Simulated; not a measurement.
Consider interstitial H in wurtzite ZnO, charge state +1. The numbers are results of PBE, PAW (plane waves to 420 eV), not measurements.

Cell of 72 host sites held at the relaxed PBE lattice; one k-point at (0.125, 0.250, 0.250); Fermi-Dirac width 0.01 eV, spin-restricted; finite-size errors left in. No zero-point or tunnelling terms. The charge state is imposed; whether it is stable for some Fermi level was not computed. Sites that were not tried may lie lower. The start lies 0.14 eV above the lowest site run (PBE).

Barriers: single points on a 2×2×2 k-point mesh shifted by half a step along c at the bands' geometries.

The step: several atoms move together, H the farthest; the atom moves 1.26 Å along (0.03, 0.38, -0.07) of the unit cell; at the start the H atom is bound to a host O atom and a host Zn atom stands well off its site; the moving atom starts with neighbours O at 0.97; Zn at 2.05 Å and ends with O at 0.99; 2 Zn at 2.19 Å.

Problem. Estimate the migration barrier of this step that PBE, PAW returns for this input.

Solution. 0.084 eV forward and 0.049 eV backward. At the saddle the moving atom has neighbours O at 0.98, O at 2.18; Zn at 2.06 Å. The check of the saddle point's order was inconclusive.
